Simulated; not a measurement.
# polar orthorhombic HfO2 (1 0 0) on alpha cristobalite (0 0 1), 2 La on Hf sites and one O taken out at each interface (film strained to the substrate, faces as cut)

A periodic stack without vacuum, polar orthorhombic HfO2 (1 0 0) on alpha cristobalite (0 0 1), 2 La on Hf sites and one O taken out at each interface (film strained to the substrate, faces as cut): substrate slab Si8O16, film Hf8La4O22, surface cells [[0, 1], [-1, 0]] and [[0, 1], [-1, 0]], film strained by -0.4 and +0.3 %, faces O/O and Hf/Hf as cut (like faces can put a slab off its formula).

The start was prepared with a machine-learned potential, and the result is one local minimum, with the in-plane cell held and forces under 0.04 eV/Å; the film can end far from its bulk form.

Method: PBE (plane waves to 420 eV, PAW). Spin–orbit coupling is left out; PBE gaps are too small against experiment. Its k-point mesh 5×5×1, Fermi–Dirac width 0.05 eV.

The interface area is 25.8 Å² and the period is 35.28 Å. The gaps between the outermost planes at the two interfaces is 2.57 and 1.86 Å and the La–O contacts across the interfaces within 1.22 times the sum of covalent radii is 2, mean 2.65 Å. The La–Si contacts across the interfaces within 1.22 times the sum of covalent radii is 1, mean 3.53 Å. The relaxation was run without spin polarisation and ends with almost no gap on its mesh (0.01 eV). A spin-polarised run at this geometry ends 0.08 eV lower, with local moments that nearly cancel (absolute magnetisation 1.6 μB per cell), so the geometry and the slope below belong to a state that is not the lowest. The slope of the mean potential energy in the substrate is -8.8 MV/cm × e.

```yaml
crystal:
  lattice:
    - [5.08290, -0.00069, 0.06786]
    - [0.00296, 5.08098, -0.14759]
    - [2.52991, 0.24552, 35.32657]
  atoms:
    - { symbol: Si, position: [0.13087, 0.08878, 0.15023] }
    - { symbol: Si, position: [0.78628, 0.66042, 0.04982] }
    - { symbol: Si, position: [0.66099, 0.17111, 0.09987] }
    - { symbol: Si, position: [0.18365, 0.59560, 0.20069] }
    - { symbol: O, position: [0.17749, 0.29321, 0.18515] }
    - { symbol: O, position: [0.35550, 0.11767, 0.11536] }
    - { symbol: O, position: [0.68432, 0.47321, 0.08541] }
    - { symbol: O, position: [0.84253, 0.13896, 0.13531] }
    - { symbol: O, position: [0.03314, 0.58439, 0.02258] }
    - { symbol: O, position: [0.13587, 0.79197, 0.16657] }
    - { symbol: O, position: [0.47110, 0.65172, 0.21628] }
    - { symbol: O, position: [0.74815, 0.96638, 0.06510] }
    - { symbol: Si, position: [0.01083, 0.11887, 0.35180] }
    - { symbol: Si, position: [0.65518, 0.69164, 0.25108] }
    - { symbol: Si, position: [0.54247, 0.20071, 0.30150] }
    - { symbol: Si, position: [0.12484, 0.62500, 0.39858] }
    - { symbol: O, position: [0.05912, 0.32209, 0.38717] }
    - { symbol: O, position: [0.23600, 0.15070, 0.31703] }
    - { symbol: O, position: [0.56727, 0.49845, 0.28606] }
    - { symbol: O, position: [0.72176, 0.17076, 0.33729] }
    - { symbol: O, position: [0.96101, 0.63541, 0.23630] }
    - { symbol: O, position: [0.01542, 0.81681, 0.36721] }
    - { symbol: O, position: [0.19331, 0.71298, 0.43851] }
    - { symbol: O, position: [0.63047, 0.99387, 0.26735] }
    - { symbol: Hf, position: [0.15047, 0.50665, 0.59176] }
    - { symbol: Hf, position: [0.59941, 0.51941, 0.66036] }
    - { symbol: La, position: [0.67126, 0.98914, 0.58563] }
    - { symbol: La, position: [0.18849, 0.87504, 0.51143] }
    - { symbol: O, position: [0.94466, 0.27420, 0.63833] }
    - { symbol: O, position: [0.48056, 0.35265, 0.60992] }
    - { symbol: O, position: [0.10886, 0.17528, 0.55782] }
    - { symbol: O, position: [0.41792, 0.68376, 0.55009] }
    - { symbol: O, position: [0.91745, 0.65572, 0.54612] }
    - { symbol: O, position: [0.88872, 0.75187, 0.62641] }
    - { symbol: O, position: [0.36596, 0.78881, 0.63300] }
    - { symbol: Hf, position: [0.04530, 0.53237, 0.74542] }
    - { symbol: Hf, position: [0.50603, 0.55001, 0.81079] }
    - { symbol: Hf, position: [0.55146, 0.99951, 0.73523] }
    - { symbol: Hf, position: [0.08897, 0.98187, 0.66988] }
    - { symbol: O, position: [0.86713, 0.34087, 0.79534] }
    - { symbol: O, position: [0.38536, 0.32856, 0.76200] }
    - { symbol: O, position: [0.43246, 0.19130, 0.68524] }
    - { symbol: O, position: [0.91114, 0.20323, 0.71865] }
    - { symbol: O, position: [0.32153, 0.72127, 0.70688] }
    - { symbol: O, position: [0.82514, 0.72053, 0.69984] }
    - { symbol: O, position: [0.78230, 0.81105, 0.77383] }
    - { symbol: O, position: [0.27772, 0.81112, 0.78092] }
    - { symbol: La, position: [0.98621, 0.54323, 0.89546] }
    - { symbol: La, position: [0.41594, 0.64975, 0.96975] }
    - { symbol: Hf, position: [0.47751, 0.02505, 0.88841] }
    - { symbol: Hf, position: [0.00506, 0.01281, 0.82022] }
    - { symbol: O, position: [0.39442, 0.35858, 0.92296] }
    - { symbol: O, position: [0.32431, 0.25743, 0.84221] }
    - { symbol: O, position: [0.82537, 0.18319, 0.87026] }
    - { symbol: O, position: [0.25235, 0.77971, 0.85455] }
    - { symbol: O, position: [0.73770, 0.74503, 0.84779] }
    - { symbol: O, position: [0.69356, 0.85122, 0.92981] }
    - { symbol: O, position: [0.18978, 0.87484, 0.93510] }
```
